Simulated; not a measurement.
A 97-atom cell of Mg interstitial in monoclinic ZrO2, charge +2, off equilibrium (a step of a relaxation). Level of theory: PBE, PAW (plane waves to 420 eV). 2×2×2 shifted k-points, no spin polarisation. The relaxation began from host sites, with small random moves. Other starts of this defect can end lower.

```
97
Lattice="10.379 0.000 -0.006 0.000 10.484 0.000 -1.801 0.000 10.606" Properties=species:S:1:pos:R:3 pbc="T T T"
Zr     1.258     0.133     1.135
Zr     0.802     2.363     3.871
Zr     3.633     2.819     1.576
Zr     3.062     5.020     4.188
O     -0.435     0.917     4.495
O      0.008     1.684     1.823
O      1.464     3.893     5.167
O      1.903     3.945     2.423
O      2.329     1.305     2.744
O      2.763     1.364     0.146
O      4.267     3.532     3.460
O      4.711     4.339     0.775
Zr     0.341     0.190     6.403
Zr    -0.033     2.338     8.861
Zr     2.617     2.856     6.831
Zr     2.185     5.032     9.467
O     -1.317     0.956     9.837
O     -0.877     1.690     7.106
O      0.531     3.863    10.456
O      1.021     3.973     7.817
O      1.516     1.249     8.051
O      1.929     1.342     5.437
O      3.365     3.529     8.750
O      3.817     4.333     6.085
Zr     1.281     5.661     1.121
Zr     0.788     7.640     3.777
Zr     3.507     8.099     1.542
Zr     3.067    10.237     4.196
O     -0.427     6.142     4.500
O      0.003     6.979     1.873
O      1.466     9.137     5.173
O      1.925     9.197     2.541
O      2.389     6.529     2.784
O      2.841     6.587     0.109
O      4.267     8.768     3.444
O      4.717     9.582     0.792
Zr     0.340     5.487     6.409
Zr    -0.112     7.640     9.048
Zr     2.601     8.092     6.834
Zr     2.166    10.231     9.490
O     -1.353     6.157     9.822
O     -0.878     6.957     7.155
O      0.572     9.121    10.471
O      1.008     9.215     7.828
O      1.473     6.519     8.091
O      1.930     6.581     5.433
O      3.361     8.770     8.742
O      3.820     9.573     6.094
Zr     6.456     0.211     1.103
Zr     5.985     2.387     3.782
Zr     8.554     2.853     1.605
Zr     8.231     5.015     4.194
O      4.748     0.911     4.501
O      5.245     1.685     1.872
O      6.654     3.892     5.178
O      7.059     3.989     2.542
O      7.558     1.268     2.795
O      8.032     1.351     0.148
O      9.463     3.527     3.396
O      9.898     4.322     0.828
Zr     5.534     0.225     6.419
Zr     5.078     2.385     9.053
Zr     7.772     2.860     6.844
Zr     7.279     5.041     9.466
O      3.863     0.918     9.814
O      4.310     1.705     7.160
O      5.782     3.919    10.486
O      6.189     3.962     7.835
O      6.667     1.279     8.091
O      7.120     1.341     5.434
O      8.564     3.499     8.778
O      9.013     4.319     6.088
Zr     6.425     5.481     1.125
Zr     5.982     7.633     3.764
Zr     8.665     8.099     1.531
Zr     8.220    10.235     4.187
O      4.762     6.151     4.507
O      5.205     6.952     1.849
O      6.648     9.129     5.168
O      7.094     9.209     2.519
O      7.569     6.516     2.776
O      8.024     6.579     0.125
O      9.460     8.780     3.442
O      9.893     9.568     0.793
Zr     5.534     5.480     6.410
Zr     5.087     7.637     9.053
Zr     7.781     8.092     6.832
Zr     7.343    10.244     9.493
O      3.872     6.152     9.803
O      4.311     6.955     7.160
O      5.751     9.140    10.464
O      6.202     9.210     7.821
O      6.659     6.516     8.070
O      7.116     6.584     5.432
O      8.558     8.784     8.740
O      9.003     9.578     6.089
Mg     0.850     3.001     0.732
```

Q: Which atoms (counted from 1) feel the largest forces, and how much energy is released by the end of this relaxation?

A: 
```tsv
atom	Fx	Fy	Fz	size (eV/Å)
Zr2	-0.17	0.27	-1.10	1.14
Zr3	-0.69	0.21	-0.56	0.91
Zr64	0.72	-0.45	0.25	0.88
O9	0.26	-0.48	0.66	0.86
Zr50	0.07	-0.21	0.77	0.80
Mg97	0.10	-0.70	0.02	0.71
```
Relaxation lowers the energy by 0.71 eV.
